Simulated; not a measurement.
Take KPH₂SO₃ (space group Cm, No. 8; a = 6.500 Å, b = 6.266 Å, c = 5.934 Å, α = γ = 90.00°, β = 109.55°) as the base.

Perturbation: every P is replaced by Sb; the structure is relaxed again.

Levels (PAW): PBEsol (420 eV, no spin-orbit coupling); r2SCAN (500 eV, no spin-orbit coupling).

The geometry is relaxed with PBEsol.

| Quantity | Result |
|---|---|
| PBEsol gap character | direct at Γ |
| PBEsol lowest conduction level above the VBM at special points | Γ 2.33 eV; V₂ 3.14 eV; A 3.41 eV; C₂ 3.53 eV |
| PBEsol pressure | 0.00 GPa |

With r2SCAN at the same geometry, the gap character stays direct at Γ; the lowest conduction level above the VBM at special points becomes Γ 2.86 eV; V₂ 3.67 eV; A 3.93 eV; C₂ 4.07 eV (PBEsol: Γ 2.33 eV; V₂ 3.14 eV; A 3.41 eV; C₂ 3.53 eV); the pressure goes from zero to -0.86 GPa.

Single points use the geometry relaxed with PBEsol. Their cutoffs differ, which shifts pressures a little. Spin-orbit coupling, missing from the scalar runs, can matter with Sb. Whether these cells are dynamically stable was not tested. As relaxed here, KSbH2SO3 is a hypothetical phase, not in the database extracts checked.
